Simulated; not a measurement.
Defect: Ru-vacancy pair (Ru on one host Mo site, one Mo site vacant) in bcc Mo, neutral cell. Computed with PBE, PAW (plane waves to 420 eV).

Cell of 36 host sites held at the relaxed PBE lattice; a 2×2×3 k-point mesh shifted by half a step; Fermi-Dirac width 0.10 eV, spin-restricted; finite-size errors left in. Energies are static. Forms of the defect that were not tried may lie lower.

Barriers: single points on a 3×3×5 k-point mesh shifted by half a step at the bands' geometries (they differ from the bands' own by up to 0.05 eV, and are uncertain by about as much).

A. a nearby Mo atom hops onto the vacant site (Ru-vacancy distance between ideal sites 2.74 → 3.16 Å); the atom moves 2.70 Å along (0.50, 0.50, -0.49) of the unit cell; the moving atom starts with neighbours 2 Mo at 2.71, Mo at 2.72, Mo at 2.73, 3 Mo at 2.75, 2 Mo at 3.14, 2 Mo at 3.16; Ru at 3.14, Ru at 3.18 Å and ends with 2 Mo at 2.71, 3 Mo at 2.74, Mo at 2.74, Mo at 3.12, 2 Mo at 3.14, 2 Mo at 3.17, Mo at 3.20; Ru at 2.74 Å; saddle order not checked, on a symmetry element.
B. direct exchange of Ru with the vacancy (Ru-vacancy distance between ideal sites 2.74 Å throughout); the atom moves 2.74 Å along (0.50, 0.50, 0.50) of the unit cell; the moving atom starts with neighbours Mo at 2.71, 2 Mo at 2.73, 3 Mo at 2.74, Mo at 2.75, 2 Mo at 3.13, Mo at 3.14, 2 Mo at 3.15, Mo at 3.18 Å and ends with Mo at 2.71, 2 Mo at 2.73, 3 Mo at 2.74, Mo at 2.75, 2 Mo at 3.13, Mo at 3.14, 2 Mo at 3.15, Mo at 3.18 Å; saddle order not checked, on a symmetry element.

A band can be held on a symmetry element, so unchecked saddle points there may be too high.

Task: Rank these by forward barrier (lowest first), as PBE, PAW gives it.

Result: B (0.92 eV), A (0.99 eV)
